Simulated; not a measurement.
The parent structure is ZnInGaO4 (space group R3m, No. 160; a = 3.315 Å, c = 25.754 Å (hexagonal axes)).

Perturbation: Ir takes the place of In on all its sites, then cell and atoms are relaxed.

Levels (PAW, earlier PAW set): PBEsol (420 eV, spin-orbit coupling left out); r2SCAN (500 eV, no spin-orbit coupling); HSE06 (420 eV, scalar-relativistic without spin-orbit coupling); PBEsol+SOC (600 eV, spin-orbit coupling included).

One geometry, relaxed with PBEsol, under each level:

| level | band gap | pressure |
|---|---|---|
| PBEsol | zero | 0.0 GPa |
| r2SCAN | 0.52 eV | 1.2 GPa |
| HSE06 | [?] | – |
| PBEsol+SOC | zero | – |

**Question.** Give the withheld HSE06 results.

**Answer.** 
- HSE06, band gap: 1.69 eV

Single points use the geometry relaxed with PBEsol. Their cutoffs differ, which shifts pressures a little. The hybrid gap comes from the SCF mesh plus the semilocal run's edge points and a few special points and is an upper bound. The mesh was chosen for an insulator and is coarse for the gapless case. The spin-orbit shifts are approximate. With Ir present, leaving out spin-orbit coupling can change the band edges. Whether these cells are dynamically stable was not tested. As relaxed here, ZnGaIrO4 is a hypothetical phase, not in the database extracts checked. No Hubbard U is applied, and correlation can decide whether such a compound is a metal. The runs without spin-orbit coupling are not spin-polarised. Gaps under 0.05 eV, about the width of the smearing, are given as zero. A zero or small gap of ZnGaIrO4 can be the functional's error rather than a property of the material.
